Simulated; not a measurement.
# Effect of Mo → Nb on Mo

The reference is Mo in the bcc (W type) structure (space group Im-3m, No. 229; a = 3.130 Å).

Perturbation: full substitution Mo → Nb, then cell and atoms are relaxed.

Level of theory: PBEsol (PAW, no spin-orbit coupling). k-mesh 21×21×21 for Mo and 20×20×20 for Nb (Γ-centred); smearing 0.05 eV (Fermi–Dirac).

| quantity | base | changed | shift |
|---|---|---|---|
| volume per atom | 15.33 Å³ | 17.50 Å³ | +2.18 Å³ |
| density | 10.40 g/cm³ | 8.81 g/cm³ | -1.58 g/cm³ |
| lattice parameter a | 3.130 Å | 3.271 Å | +0.142 Å |
| space group | Im-3m (No. 229) | Im-3m (No. 229) | – |
| shortest interatomic distance | 2.710 Å | 2.833 Å | +0.123 Å |
| band gap | zero | zero | – |

Swap products start from the parent's structure and symmetry; they can be hypothetical, and stability was not tested.
